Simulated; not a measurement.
**Step by step: formation energy of FeC6 (P6/mmm) from the elements**

Consider the formation energy of FeC6 (P6/mmm) from the elements. Reaction: Fe (bcc) + 6 C (graphite) → FeC6 (P6/mmm). The sign is products less reactants. The value is per atom of the solid.

FeC6 (P6/mmm), 7 atoms in the cell; this is a structure built by hand that this text hasn't matched to a measured one; spin state with PBE: net moment 2.0 μB a cell. Conventional cell: a = 4.337 Å, b = 4.337 Å, c = 3.422 Å, α = 90.00°, β = 90.00°, γ = 120.00°.

Fe (bcc, Im-3m), 1 atom in the cell; spin state with PBE: net moment 2.1 μB a cell.

Method: PAW, neutral cells at 0 K with nuclei at rest, on structures from PBE+D3(BJ). The program runs with its default PAW set. Other levels take these structures. The lattices are those relaxed with PBE+D3(BJ), so at other levels the solids can be strained, which adds to the spread. A dispersion term (D3(BJ), or D4 for r2SCAN) was computed beside these levels and is taken off wherever the name lacks it. No search over spin orders was made beyond those shown. Where moments are parallel, another order may lie lower.

Total energies of the cells in eV, at zero smearing width. They compare only within one column; the weights balance every element.

```json
[
 {"cell": "FeC6 (P6/mmm)", "atoms": "7", "weight": "+1", "PBE": "-5983.42928", "RPBE": "-5995.76582"},
 {"cell": "Fe (bcc)", "atoms": "1", "weight": "−1", "PBE": "-4480.48025", "RPBE": "-4485.24924"},
 {"cell": "C (graphite)", "atoms": "4", "weight": "−3/2", "PBE": "-1003.71719", "RPBE": "-1008.87576"}
]
```

PBE: (-5983.42928) − (-4480.48025) − 3/2 × (-1003.71719) = 2.627 eV; dividing by 7 atoms gives 0.38 eV/atom.

RPBE: (-5995.76582) − (-4485.24924) − 3/2 × (-1008.87576) = 2.797 eV; dividing by 7 atoms gives 0.40 eV/atom.

What follows from the PBE value: A formula unit of FeC6 has 7 atoms, so it forms with 0.3753 × 7 = 2.627 eV, or 253.5 kJ/mol at 96.485 kJ/mol per eV.
